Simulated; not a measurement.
The reference is BN (space group P6_3/mmc, No. 194; a = 2.512 Å, c = 8.496 Å; layered, stacked along the Cartesian z axis).

Level of theory: DFT with PBE, PAW potentials and a 420 eV plane-wave cutoff, spin-orbit coupling left out.

Carriers are added at fixed cell with a uniform background; the Fermi–Dirac width is that of 300 K.

One change was made to it. Results:

The Fermi level relative to the doped band's edge (positive inside the band; to 0.05 eV) comes out as +0.10 eV; the gap between the host's bands rises by 0.15 eV, from 4.36 eV to 4.51 eV; the gap character stays indirect, H → Γ.

Task: Which of these changes matches the shifts?
A) holes 1.0×10^21 cm⁻³
B) holes 1.5×10^21 cm⁻³
C) holes 2.0×10^21 cm⁻³
D) electrons 1.0×10^21 cm⁻³

Result: B, holes 1.5×10^21 cm⁻³. For comparison, the gap between the host's bands in the other runs: holes 1.0×10^21 cm⁻³ gives 4.46 eV; holes 2.0×10^21 cm⁻³ gives 4.56 eV; electrons 1.0×10^21 cm⁻³ gives 4.31 eV.

Charged cell with a jellium background: band edges are those of the host's band count, energies are not comparable with the neutral cell, and many-body gap narrowing is missing. No phonon test of stability was made. The base started in Pnma and relaxed to P6_3/mmc at this level. No dispersion term is included, though the crystal is made of layers, chains or molecules, so its spacings can come out too wide.
